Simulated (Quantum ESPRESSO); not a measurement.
## Input and output of a self-consistent single point for TlCuO2 (P6_3/mmc, 8 atoms in the cell) (Quantum ESPRESSO)

Method of the run: PBEsol, GBRV 1.5 ultrasoft (PBESOL) pseudopotentials (plane waves; Quantum ESPRESSO).

Input:

```fortran
&control
 calculation = 'scf'
 outdir = './out'
 pseudo_dir = './'
 tprnfor = .true.
 tstress = .true.
/
&system
 ibrav = 4
 celldm(1) = 6.6840181758
 celldm(3) = 3.328122656843
 nat = 8
 ntyp = 3
 ecutwfc = 50
 ecutrho = 400
 occupations = 'smearing'
 smearing = 'gaussian'
 degauss = 0.0036749
/
&electrons
 conv_thr = 1.0e-11
/
ATOMIC_SPECIES
Tl   204.3800  tl_pbesol_v1.2.uspp.F.UPF
Cu    63.5460  cu_pbesol_v1.2.uspp.F.UPF
O     15.9990  o_pbesol_v1.2.uspp.F.UPF
ATOMIC_POSITIONS angstrom
Tl    0.0000000000    0.0000000000    5.8858350000
Tl    0.0000000000    0.0000000000    0.0000000000
Cu    0.0000000000    2.0421052780    2.9429175000
Cu    1.7685150479    1.0210526390    8.8287525000
O     0.0000000000    2.0421052780    4.7596393311
O     1.7685150479    1.0210526390    7.0120306689
O     1.7685150479    1.0210526390   10.6454743311
O     0.0000000000    2.0421052780    1.1261956689
K_POINTS automatic
9 9 3  0 0 0
```

Output (repeated stretches shortened):

```
     G-vector sticks info
     --------------------
     sticks:   dense  smooth     PW     G-vecs:    dense   smooth      PW
     Sum        1237     613    187               116361    40997    6649

     bravais-lattice index     =            4
     lattice parameter (alat)  =       6.6840  a.u.
     unit-cell volume          =     860.6822 (a.u.)^3
     number of atoms/cell      =            8
     number of atomic types    =            3
     number of electrons       =        88.00
     number of Kohn-Sham states=           53
     kinetic-energy cutoff     =      50.0000  Ry
     charge density cutoff     =     400.0000  Ry
     scf convergence threshold =      1.0E-11
     mixing beta               =       0.7000
     number of iterations used =            8  plain     mixing
     Exchange-correlation= SLA  PW   PSX  PSC
                           (   1   4  10   8   0   0   0)

     crystal axes: (cart. coord. in units of alat)
               a(1) = (   1.000000   0.000000   0.000000 )
               a(2) = (  -0.500000   0.866025   0.000000 )
               a(3) = (   0.000000   0.000000   3.328123 )

     reciprocal axes: (cart. coord. in units 2 pi/alat)
               b(1) = (  1.000000  0.577350 -0.000000 )
               b(2) = (  0.000000  1.154701  0.000000 )
               b(3) = (  0.000000 -0.000000  0.300470 )

     ./tl_pbesol_v1.2.uspp.F.UPF
     Pseudo is Ultrasoft + core correction, Zval = 13.0
     Using radial grid of  899 points,  6 beta functions with:
     Q(r) pseudized with  6 coefficients,  rinner =    1.100   1.100   1.100
                                                       1.100   1.100

     ./cu_pbesol_v1.2.uspp.F.UPF
     Pseudo is Ultrasoft + core correction, Zval = 19.0
     Using radial grid of  867 points,  6 beta functions with:
     Q(r) pseudized with  8 coefficients,  rinner =    1.150   1.150   1.150
                                                       1.150   1.150

     ./o_pbesol_v1.2.uspp.F.UPF
     Pseudo is Ultrasoft + core correction, Zval =  6.0
     Using radial grid of  737 points,  5 beta functions with:
     Q(r) pseudized with  8 coefficients,  rinner =    0.900   0.900   0.900
                                                       0.900   0.900

     atomic species   valence    mass     pseudopotential
     Tl               13.00   204.38000     Tl( 1.00)
     Cu               19.00    63.54600     Cu( 1.00)
     O                 6.00    15.99900     O ( 1.00)

     24 Sym. Ops., with inversion, found (12 have fractional translation)

   Cartesian axes

     site n.     atom                  positions (alat units)
         1        Tl     tau(   1) = (   0.0000000   0.0000000   1.6640613  )
         2        Tl     tau(   2) = (   0.0000000   0.0000000   0.0000000  )
         3        Cu     tau(   3) = (   0.0000000   0.5773503   0.8320307  )
         4        Cu     tau(   4) = (   0.5000000   0.2886751   2.4960920  )
         5        O      tau(   5) = (   0.0000000   0.5773503   1.3456598  )
         6        O      tau(   6) = (   0.5000000   0.2886751   1.9824628  )
         7        O      tau(   7) = (   0.5000000   0.2886751   3.0097212  )
         8        O      tau(   8) = (   0.0000000   0.5773503   0.3184015  )

     number of k points=    24  Gaussian smearing, width (Ry)=  0.0037
                       cart. coord. in units 2pi/alat
        k(    1) = (   0.0000000   0.0000000   0.0000000), wk =   0.0082305
        k(    2) = (   0.0000000   0.0000000   0.1001566), wk =   0.0164609
        k(    3) = (   0.0000000   0.1283001   0.0000000), wk =   0.0493827
   [... 21 lines left out ...]

     Dense  grid:   116361 G-vectors     FFT dimensions: (  45,  45, 144)

     Smooth grid:    40997 G-vectors     FFT dimensions: (  32,  32, 108)

     Initial potential from superposition of free atoms

     starting charge      85.9912, renormalised to      88.0000

     negative rho (up, down):  1.031E-01 0.000E+00

     Self-consistent Calculation

     iteration #  1     ecut=    50.00 Ry     beta= 0.70
     Davidson diagonalization with overlap
     ethr =  1.00E-02,  avg # of iterations =  2.1

     negative rho (up, down):  1.149E-01 0.000E+00

     total energy              =   -1223.88619325 Ry
     estimated scf accuracy    <       2.23659748 Ry

     iteration #  2     ecut=    50.00 Ry     beta= 0.70
     Davidson diagonalization with overlap
     ethr =  2.54E-03,  avg # of iterations =  5.8

     negative rho (up, down):  1.133E-01 0.000E+00

     total energy              =   -1219.21055348 Ry
     estimated scf accuracy    <      44.80476704 Ry

     iteration #  3     ecut=    50.00 Ry     beta= 0.70
     Davidson diagonalization with overlap
     ethr =  2.54E-03,  avg # of iterations =  4.1

     negative rho (up, down):  1.138E-01 0.000E+00

     total energy              =   -1224.91048171 Ry
     estimated scf accuracy    <       2.93862941 Ry

   [... 14 blocks of this kind left out ...]

     iteration # 18     ecut=    50.00 Ry     beta= 0.70
     Davidson diagonalization with overlap
     ethr =  1.38E-12,  avg # of iterations =  3.2

     negative rho (up, down):  1.169E-01 0.000E+00

     total energy              =   -1225.10485490 Ry
     estimated scf accuracy    <          6.9E-11 Ry

     iteration # 19     ecut=    50.00 Ry     beta= 0.70
     Davidson diagonalization with overlap
     ethr =  1.00E-13,  avg # of iterations =  4.1

     negative rho (up, down):  1.169E-01 0.000E+00

     End of self-consistent calculation

          k = 0.0000 0.0000 0.0000 (  5109 PWs)   bands (ev):

  -103.1383-103.1383 -60.9098 -60.9098 -60.5920 -60.5920 -60.5919 -60.5919
   -10.7586 -10.5817  -9.9948  -9.7627  -3.0558  -3.0558  -3.0527  -3.0527
    -2.9827  -2.9126  -2.5273  -2.5273  -2.5271  -2.5271   1.1519   2.0330
     2.9864   4.4542   4.4542   4.6969   5.0781   5.0781   5.0790   5.0790
     5.4498   5.4628   6.0094   6.0094   6.5395   6.5395   6.5432   6.5432
     6.7882   7.3079   7.3079   7.6356   7.6356   7.7283  11.2294  11.5677
    12.7411  13.7290  17.6573  17.6574  17.8607

          k = 0.0000 0.0000 0.1002 (  5150 PWs)   bands (ev):

  -103.1383-103.1383 -60.9098 -60.9098 -60.5920 -60.5920 -60.5920 -60.5920
   -10.7226 -10.6365  -9.9264  -9.8127  -3.0551  -3.0551  -3.0535  -3.0535
    -2.9647  -2.9297  -2.5272  -2.5272  -2.5272  -2.5272   1.2953   1.6865
     3.4751   4.2439   4.5299   4.5299   4.7475   4.7475   5.4723   5.4723
     5.4905   5.5310   5.8395   5.8395   6.5402   6.5402   6.5418   6.5418
     7.0392   7.4076   7.4076   7.5050   7.5676   7.5676  11.3357  11.5068
    12.9408  13.4284  17.6947  17.6951  18.3869

   [... 22 blocks of this kind left out ...]

     the Fermi energy is     7.6776 ev

!    total energy              =   -1225.10485490 Ry
     estimated scf accuracy    <          4.9E-12 Ry
     smearing contrib. (-TS)   =      -0.00043951 Ry
     internal energy E=F+TS    =   -1225.10441539 Ry

     The total energy is F=E-TS. E is the sum of the following terms:
     one-electron contribution =    -830.16124205 Ry
     hartree contribution      =     466.31021559 Ry
     xc contribution           =    -228.86449978 Ry
     ewald contribution        =    -632.38888915 Ry

     convergence has been achieved in  19 iterations

     negative rho (up, down):  1.169E-01 0.000E+00

     Forces acting on atoms (cartesian axes, Ry/au):

     atom    1 type  1   force =     0.00000000    0.00000000    0.00000000
     atom    2 type  1   force =     0.00000000    0.00000000    0.00000000
     atom    3 type  2   force =     0.00000000   -0.00000000    0.00000000
     atom    4 type  2   force =     0.00000000    0.00000000   -0.00000000
     atom    5 type  3   force =     0.00000000   -0.00000000   -0.00314219
     atom    6 type  3   force =     0.00000000    0.00000000    0.00314219
     atom    7 type  3   force =     0.00000000   -0.00000000   -0.00314219
     atom    8 type  3   force =     0.00000000   -0.00000000    0.00314219

     Total force =     0.006284     Total SCF correction =     0.000000

     negative rho (up, down):  1.169E-01 0.000E+00
          total   stress  (Ry/bohr**3)                   (kbar)     P=      -43.26
  -0.00024847   0.00000000  -0.00000000          -36.55        0.00       -0.00
   0.00000000  -0.00024847   0.00000000            0.00      -36.55        0.00
   0.00000000  -0.00000000  -0.00038537            0.00       -0.00      -56.69

   JOB DONE.
```

The run converged in 19 iterations.

The starting cell comes from a database of computed structures (which also holds hypothetical and non-ambient phases and stackings), without a prior relaxation at this level. Spin polarisation is off, so a magnetic state, if there is one, cannot be reached. With a pressure of about -4 GPa the cell is away from its equilibrium volume at this level. The run gives no clean gap (levels at the Fermi energy touch, overlap or are partly filled at this smearing), which alone does not show that the compound is a metal.

Cost on one core of a shared machine: roughly 3 min.
